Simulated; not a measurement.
Given:

End structure of the (101) surface of tetragonal SrTiO3 in its 1x1 cell (cut with top plane Ti, bottom plane Ti), relaxed from an ideal cut (the real face may reconstruct), outermost plane spacing 1.04 Å in the ideal cut (one of several cuts of this face), with 1 Ti a cell over the bulk's ratio:

```xyz
26
Lattice="5.5553 0.0000 0.0000 2.7776 4.8263 0.0000 0.0000 0.0000 27.5000" Properties=species:S:1:pos:R:3 pbc="T T T"
Ti     5.5657     3.2527     8.3175
O      1.5348     2.6625     9.0386
O      2.5398     0.0407     9.0449
Sr     5.5626     0.0354     9.3983
O      4.2990     2.2265     9.0497
Ti     2.7863     1.6447    10.3425
O      1.3152     0.9920    11.3974
O      2.9533     3.2457    11.4004
Sr     5.5645     3.2521    11.6383
O      4.0807     0.6955    11.4039
Ti     5.5636     0.0357    12.6169
O      4.2518     4.1868    13.7473
O      5.4175     1.6442    13.7500
Sr     2.7852     1.6442    13.7499
O      7.0294     3.9278    13.7527
Ti     5.5636     3.2528    14.8831
O      4.0807     2.5929    16.0961
O      2.9533     0.0428    16.0996
Sr     5.5646     0.0363    15.8616
O      6.8706     2.2964    16.1026
Ti     2.7862     1.6438    17.1574
O      4.2989     1.0619    18.4503
O      2.5399     3.2478    18.4551
Sr     5.5626     3.2531    18.1018
O      1.5348     0.6260    18.4614
Ti     5.5657     0.0357    19.1825
```

Model: 26-atom slab, O15Sr5Ti6, 11.4 Å thick at the start, 5x5x1 mesh, Fermi-Dirac 0.025 eV, dipole correction, all atoms relaxed; held to the start's symmetry, so lower structures may exist; no spin (no spin-polarised run to compare, though such a face may carry moments), no spin-orbit, no U. The slab shows no gap over 0.04 eV on its mesh.

Problem. What work function of the top face does PBE give?

Solution. 3.39 eV

Problem. What is the computed ionisation potential (bulk valence edge below the top vacuum level) (PBE)?

Solution. 6.60 eV
